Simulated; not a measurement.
A 48-atom cell of Cl on the Os site in hcp Os, charge 0, off equilibrium (a step of a relaxation). Computed with PBE, PAW (plane waves to 420 eV). 4×4×4 shifted k-points, no spin polarisation. The relaxation began from host sites. No random moves were made, so the site's symmetry is held.

```
48
Lattice="8.263 0.000 0.000 0.000 9.541 0.000 0.000 0.000 8.693" Properties=species:S:1:pos:R:3 pbc="T T T"
Cl     0.000     1.589     1.087
Os     0.000     3.182     3.260
Os     1.377     0.796     3.260
Os     1.377     3.974     1.087
Os     0.000     1.589     5.433
Os     0.000     3.182     7.606
Os     1.377     0.796     7.606
Os     1.377     3.974     5.433
Os     0.000     6.359     1.087
Os     0.000     7.952     3.260
Os     1.377     5.567     3.260
Os     1.377     8.745     1.087
Os     0.000     6.359     5.433
Os     0.000     7.952     7.606
Os     1.377     5.567     7.606
Os     1.377     8.745     5.433
Os     2.754     1.589     1.087
Os     2.754     3.182     3.260
Os     4.131     0.796     3.260
Os     4.131     3.974     1.087
Os     2.754     1.589     5.433
Os     2.754     3.182     7.606
Os     4.131     0.796     7.606
Os     4.131     3.974     5.433
Os     2.754     6.359     1.087
Os     2.754     7.952     3.260
Os     4.131     5.567     3.260
Os     4.131     8.745     1.087
Os     2.754     6.359     5.433
Os     2.754     7.952     7.606
Os     4.131     5.567     7.606
Os     4.131     8.745     5.433
Os     5.508     1.589     1.087
Os     5.508     3.182     3.260
Os     6.886     0.796     3.260
Os     6.886     3.974     1.087
Os     5.508     1.589     5.433
Os     5.508     3.182     7.606
Os     6.886     0.796     7.606
Os     6.886     3.974     5.433
Os     5.508     6.359     1.087
Os     5.508     7.952     3.260
Os     6.886     5.567     3.260
Os     6.886     8.745     1.087
Os     5.508     6.359     5.433
Os     5.508     7.952     7.606
Os     6.886     5.567     7.606
Os     6.886     8.745     5.433
```

Question: Which atoms (counted from 1) feel the largest forces, and how much energy is released by the end of this relaxation?

Answer: 
```tsv
atom	Fx	Fy	Fz	size (eV/Å)
Os17	1.69	0.07	0.00	1.69
Os33	-1.69	0.07	0.00	1.69
Os44	-0.53	-1.15	0.00	1.27
Os12	0.53	-1.15	0.00	1.27
Os4	0.69	0.99	0.00	1.20
Os36	-0.69	0.99	0.00	1.20
```
These are the six in-plane neighbours of Cl. Around a lone Cl in hcp Os they would be equivalent by symmetry and feel forces of equal size; the differences here come from the small orthorhombic cell and its k-mesh.

Relaxation lowers the energy by 0.41 eV.
